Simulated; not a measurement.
Where the default PAW files enter, the runs use the earlier of the program's two default sets.

Evanescent states of AlAs (F-43m, zinc blende, 2 atoms a cell, 22.9 Å³ an atom) along the normal of (001)

All values below come from r2SCAN (plane waves, PAW).

The gap is the functional's own, uncorrected, and κ follows it; spin-orbit coupling is left out. Mid-gap means the computed energy nearest the middle.

Energies count from the valence-band top; κ is the least over a 8×8 mesh across the current.

```csv
E (eV),κ (1/Å),where
0.05,0.042,Γ
0.15,0.072,Γ
0.25,0.090,Γ
0.35,0.105,Γ
0.45,___,Γ
0.55,___,Γ
0.65,___,Γ
0.75,___,Γ
0.85,___,Γ
0.95,___,Γ
1.05,___,Γ
1.15,___,Γ
1.25,___,Γ
1.35,___,Γ
1.45,0.147,off Γ
1.55,0.126,off Γ
1.65,0.100,off Γ
1.75,0.063,off Γ
```

Question: Complete the blanks.

Answer: 
- 0.45, κ (1/Å): 0.116
- 0.55, κ (1/Å): 0.125
- 0.65, κ (1/Å): 0.132
- 0.75, κ (1/Å): 0.138
- 0.85, κ (1/Å): 0.143
- 0.95, κ (1/Å): 0.146
- 1.05, κ (1/Å): 0.149
- 1.15, κ (1/Å): 0.151
- 1.25, κ (1/Å): 0.152
- 1.35, κ (1/Å): 0.152
